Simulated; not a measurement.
A. zinc blende CdTe
B. GaP in the zinc blende structure
C. BP in the zinc blende structure
D. CuI in the zinc blende structure

Unless called populations, κ holds the coherence term between modes besides the Boltzmann populations.

### Question
Rank these crystals by direction-averaged lattice thermal conductivity at 300 K, highest first (the phonon Boltzmann equation with three-phonon and isotope scattering, PBEsol).

### Answer
C (580 W/(m K)), B (130 W/(m K)), D (12 W/(m K)), A (8.9 W/(m K))

 Spin-orbit coupling is not included.

The result is for a perfect infinite crystal and omits four-phonon processes.

The PAW data sets were generated under PBE and serve the other functionals too.
